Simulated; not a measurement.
The band gap in a series of structures.

Cell A: C (diamond, Fd-3m), 2 atoms in the cell, k-point mesh 16×16×16 on the run's own vectors.
```
C
1.0
    0.00000     1.77845     1.77845
    1.77845     0.00000     1.77845
    1.77845     1.77845     0.00000
C
2
Cartesian
  0.00000   0.00000   0.00000
  0.88922   0.88922   0.88922
```

Cell B: C (graphite, P6₃/mmc), 4 atoms in the cell, k-point mesh 18×18×6 on the run's own vectors.
```yaml
crystal:
  lattice:
    - [2.46494, 0.00000, 0.00000]
    - [-1.23247, 2.13470, 0.00000]
    - [0.00000, 0.00000, 6.72963]
  atoms:
    - { symbol: C, position: [0.00000, 0.00000, 0.25000] }
    - { symbol: C, position: [0.00000, 0.00000, 0.75000] }
    - { symbol: C, position: [0.33333, 0.66667, 0.25000] }
    - { symbol: C, position: [0.66667, 0.33333, 0.75000] }
```

Computed with an electronic-structure code (plane waves, PAW), the program's default PAW set, cutoff 420 eV, 500 eV for r2SCAN. The structures are at rest with PBE+D3(BJ); other levels are single points on them. HSE06 runs on coarser k-point meshes, its gaps mended by the PBE difference between the two meshes. Some cells are metallic or hold partly filled levels, where a hybrid on a coarse mesh is less sure. Neutral cells; Fermi-Dirac smearing of at most 0.05 eV in the solids, energies taken to zero width. The lattices are those relaxed with PBE+D3(BJ), so at other levels the solids can be strained, which adds to the spread. A dispersion term ran beside these levels; it doesn't touch the electrons. Gaps are highest filled to lowest empty Kohn-Sham level on the run's k-point mesh, states of defects and surfaces included; edges off the mesh make the true gap smaller, and under 0.08 eV counts as none.

Q: Predict the band gap (eV) of each cell with r2SCAN.

A: 
| cell | r2SCAN |
|---|---|
| A | 4.37 (indirect) |
| B | none |

With r2SCAN the value of A exceeds that of B by 4.37 eV.

Q: How do the other levels compare?

A: 
```json
[
 {"cell": "A", "PBE": "4.16 (indirect)", "HSE06": "5.30"},
 {"cell": "B", "PBE": "none", "HSE06": "none"}
]
```

With PBE the value of A exceeds that of B by 4.16 eV. With HSE06 the value of A exceeds that of B by 5.3 eV.

The program is a code for electronic structure.
